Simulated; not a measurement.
Base system: InSb in the wurtzite structure (space group P6_3mc, No. 186; a = 4.680 Å, c = 7.700 Å; a cell from a computed database, its experimental status unchecked). Axes: x lies along a and z along c of the hexagonal cell.

(Cell as relaxed with PBE.)

Levels (PAW, earlier PAW set): PBE (420 eV, no spin-orbit coupling); r2SCAN (500 eV, no spin-orbit coupling).

Each level relaxes its own structure.

```
base                      PBE    r2SCAN
-------------------  --------  --------
volume per atom      36.51 Å³  35.24 Å³
lattice parameter a   4.680 Å   4.624 Å
```

Modification: a pure shear with ε_xy = ε_yx = -0.0193; the atoms relax in the strained cell.

```tsv
quantity	PBE	r2SCAN
pressure (mean of the normal stresses, compression positive)	0.0 GPa	?
energy relative to the base (free energy F)	+3.3 meV/atom	?
shortest interatomic distance	2.858 Å	?
largest internal atomic displacement	0.042 Å	?
```

Q: What does r2SCAN give?

A: 
- pressure (mean of the normal stresses, compression positive), r2SCAN: 0.0 GPa
- energy relative to the base (free energy F), r2SCAN: +3.6 meV/atom
- shortest interatomic distance, r2SCAN: 2.825 Å
- largest internal atomic displacement, r2SCAN: 0.046 Å

PBE's energy relative to the base lies 0.4 meV/atom below r2SCAN's; PBE's shortest interatomic distance lies 0.033 Å above r2SCAN's (1.2 %); the two agree on the pressure. Neither level is exact; r2SCAN is the comparison here, not a measurement.

Stability against distortions was not tested. The base started in Cmc2_1 and relaxed to P6_3mc at this level. The final runs are not spin-polarised. This is not the structure that InSb has at room temperature and ambient pressure.
